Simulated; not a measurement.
**MgSe: biaxial strain +1.67 %, plane normal [111], relaxed out of plane**

Base system: MgSe in the rock salt structure (space group Fm-3m, No. 225; a = 5.450 Å). Axes: x, y, z lie along the cube axes.

It is then changed as follows: tensile biaxial strain of 1.67 % in the plane normal to [111], as in epitaxy on a mismatched substrate; the out-of-plane cell vector and the atoms relax.

Method: PBEsol (plane waves to 420 eV, PAW, spin-orbit coupling left out). Settings: 10×10×10 k-points, 0.05 eV Fermi–Dirac smearing.

The volume per atom goes up by 0.48 Å³ (20.23 Å³ → 20.71 Å³) and the space group becomes R-3m (No. 166) (base: Fm-3m (No. 225)). The shortest interatomic distance goes up by 0.0216 Å, from 2.725 Å to 2.746 Å and the energy grows by 4.6 meV/atom. The pressure (mean of the normal stresses, compression positive) goes from zero to -1.43 GPa and the band gap drops by 0.21 eV to 1.57 eV. The gap character comes out as indirect, Γ → F and the smallest direct gap drops by 0.32 eV (2.50 eV → 2.18 eV). The hole mass amounts to 0.12 mₑ out of plane, 1.7 mₑ in plane (at Γ) and the valence-band top at Γ (three highest levels, from the VBM) becomes 0.00, -0.24, -0.24 eV (base: 0.00, 0.00, 0.00 eV). The out-of-plane strain is -0.98 % and the ratio −ε⊥/ε∥ amounts to 0.59. The mean in-plane stress (compression positive) comes out as -2.1 GPa.

Final structure (turned so that z lies along the plane normal):

```
MgSe
1.0
    3.91778     0.00000     0.00000
    1.95889     3.39289     0.00000
    1.95889    -1.13096     3.11539
Mg Se
1 1
Direct
  0.00000   0.00000   0.00000
  0.00000   0.50000   0.50000
```

Cost of the whole job for the changed cell (relaxation, final SCF and bands): very roughly 27 core-seconds.

Masses are band curvatures over ±0.01 Å⁻¹ around the edge. Whether these cells are dynamically stable was not tested. k-point labels follow each cell's own Brillouin zone.

The program is a code for electronic structure.
